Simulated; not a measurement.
A stack in vacuum: Ni-slab (3×3) on MoTe2 (2×2), started at parallel, no shift (MoTe2 trigonal-prismatic (1H); layers strained to one cell; started ferromagnetic); the local minimum reached from a spacing of 2.9 Å, and another start can end elsewhere.

Calculation: PBE+D3(BJ) (plane waves to 420 eV, PAW). No spin–orbit coupling; with elements this heavy it can move edges by tenths of an eV. Its k-point mesh 6×6×1, Fermi–Dirac width 0.05 eV. A dipole correction is on.

### Question
Predict its spacing, binding and band alignment.

### Answer
gap between facing atomic planes: 2.33 Å
step of the vacuum level across the stack (top less bottom): +1.00 eV
in-plane strain of Ni-slab against the same thin slab relaxed alone: -4.1 %
interaction energy of the frozen layers: -118.0 meV/Å²
interaction energy without the D3 term at this geometry: -39.1 meV/Å²
work functions of the lower and upper faces: 4.26 and 5.26 eV
estimate of the barrier from a rigid shift of the sheet's edges: withheld, since binding this strong or this close can mix the sheet's bands with the metal's
work function of the free Ni-slab face: 5.26 eV
electron barrier by the Schottky–Mott rule, from the layers frozen as in the stack: 1.58 eV (more than the sheet's own gap of 1.13 eV, so the rule puts the metal's Fermi level inside the sheet's valence band, and this is no ordinary barrier in the gap)
